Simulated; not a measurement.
NiSi under a change: Si vacancy, symmetric start

Take an 8-atom supercell of NiSi (space group Pnma, No. 62; a = 5.1047 Å, b = 3.3601 Å, c = 5.5038 Å; non-magnetic) at its relaxed geometry as the base.

Perturbation: one Si atom is removed, atoms relaxed at fixed cell.

All numbers come from Kohn–Sham DFT with the PBEsol functional, run with PAW and 420 eV plane waves, no spin-orbit coupling, earlier PAW set. Settings: 7×10×6 k-points, 0.05 eV Fermi–Dirac smearing.

The pressure goes from zero to -8.3 GPa and the energy gained by relaxation comes out as 0.07 eV. The largest displacement of a host atom from its site in the perfect cell amounts to about 0.1 Å.

Final structure:

```xyz
7
Lattice="5.1047 0.0000 0.0000 0.0000 3.3601 0.0000 0.0000 0.0000 5.5038" Properties=species:S:1:pos:R:3 pbc="T T T"
Ni     2.5971     0.8400     3.7699
Ni     0.1117     0.8400     4.4441
Ni     2.4303     2.5201     1.7389
Ni     5.0116     2.5201     1.0330
Si     0.8934     0.8400     2.2212
Si     1.7392     2.5201     5.0765
Si     4.1705     2.5201     3.2518
```

Cost of the whole job for the changed cell (relaxation, final SCF and bands): around 10 core-minutes (rough).

Other magnetic orders, which the real material may have, were not ruled out. The cell is small, so the values are those of an ordered compound at a high defect concentration; dilute-limit values will differ. The defect started on the symmetric site and kept its symmetry, so it may sit on a saddle. Seeded moments were not kept for Si vacancy and the base. Spin-polarised in the final run: Si vacancy; the other runs are not. The defect cell is spin-polarised and ends with 0.0 μB.
